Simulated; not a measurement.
Smallest direct gap on the k points sampled of ZnGeO₃ (R-3, No. 148, 10 atoms in the cell; start mp-8285) at several levels of theory

No measured value is used here.

```json
[
 {"level (code)": "LDA", "value (eV)": "2.54"},
 {"level (code)": "PBEsol", "value (eV)": "2.54"},
 {"level (code)": "r²SCAN", "value (eV)": "(withheld)"},
 {"level (code)": "dielectric-dependent PBEsol hybrid", "value (eV)": "4.87"},
 {"level (code)": "HSE06+SOC", "value (eV)": "(withheld)"},
 {"level (code)": "PBE0", "value (eV)": "5.23"}
]
```

Problem. Fill in the missing entries.

Solution. 
- r²SCAN, value (eV): 3.27
- HSE06+SOC, value (eV): 4.51

At these levels the smallest gap is indirect and lower: LDA 2.38, PBEsol 2.38, r²SCAN 3.12, dielectric-dependent PBEsol hybrid 4.70, HSE06+SOC 4.35, PBE0 5.06 eV. Computed values are for a static lattice. Spin–orbit coupling is included only where a level's name says +SOC; with heavier elements it mostly lowers gaps and can invert bands.  The dielectric-dependent PBEsol hybrid took an exact-exchange fraction of 0.224 (1/ε∞ as computed). Values are at the PBEsol cell. Cutoffs and k meshes differ between the levels. The program's density-functional and Hartree–Fock values are scalar-relativistic unless marked +SOC, with PAW data made under PBE.

A start named mp-… is a Materials Project structure, which need not be a measured phase.
